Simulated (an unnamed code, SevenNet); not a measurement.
TaSe2 (P6₃/mmc, No. 194; undistorted forms, which take a superstructure on cooling): properties by level of theory

The SevenNet-l3i5 row is for a polytype with four layers per cell (12 atoms), the unnamed-code rows for the 2H polytype with two layers per cell (6 atoms), so their c values can't be compared directly.

```tsv
level (code)	lattice constant a (Å)	lattice parameter c (Å)
SevenNet-l3i5	3.485	?
PBEsol (unnamed code)	?	12.649
PBE-D3(BJ) (unnamed code)	3.425	?
```

Some entries are withheld; supply them.


- SevenNet-l3i5, lattice parameter c (Å): 27.589
- PBEsol (unnamed code), lattice constant a (Å): 3.417
- PBE-D3(BJ) (unnamed code), lattice parameter c (Å): 12.360

The unnamed code's density-functional and Hartree–Fock values are scalar-relativistic unless marked +SOC, with PAW data made under PBE.

The computed numbers hold no vibrational or temperature effects.
